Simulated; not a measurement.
We look at the formation energy of PtS2 (CdI2 type, P-3m1) from the elements. Reaction: 2 S (Fddd) + Pt (fcc) → PtS2 (CdI2 type). A negative value means that the right-hand side lies lower. The value is per atom of the solid.

PtS2 (CdI2 type, P-3m1), 3 atoms in the cell. Conventional cell: a = 3.583 Å, b = 3.583 Å, c = 4.659 Å, α = 90.00°, β = 90.00°, γ = 120.00°.

Setting: static, neutral cells (PAW) whose structures rest at the PBE+D3(BJ) level. The program runs with its default PAW set. Other levels take these structures. The lattices are those relaxed with PBE+D3(BJ), so at other levels the solids can be strained, which adds to the spread. Larger cells are relaxed from a start prepared with the learned potential CHGNet, on a coarser mesh till forces fall under 0.03 eV/Å, which some starts already meet. A dispersion term (D3(BJ), or D4 for r2SCAN) was computed beside these levels and is taken off wherever the name lacks it. Spin-orbit coupling is left out.

Measured enthalpy at 298 K, from tabulated formation enthalpies: -0.38 eV/atom (as tabulated in Zhang and co-workers, 2018, doi:10.1038/s41524-018-0065-z). It holds thermal and zero-point parts that the computed values lack, which would shift all levels alike, taken here as about 0.04 eV/atom at most.

Task: Which of the levels (LDA, PBEsol, r2SCAN) reproduces the measured value best, and by how much do the others miss?

Result: 
```json
[
 {"Level": "r2SCAN", "computed (eV/atom)": "-0.42", "computed less measured": "-0.04"},
 {"Level": "PBEsol", "computed (eV/atom)": "-0.43", "computed less measured": "-0.05"},
 {"Level": "LDA", "computed (eV/atom)": "-0.48", "computed less measured": "-0.10"}
]
```

r2SCAN comes closest here; LDA misses by 0.10 eV/atom.
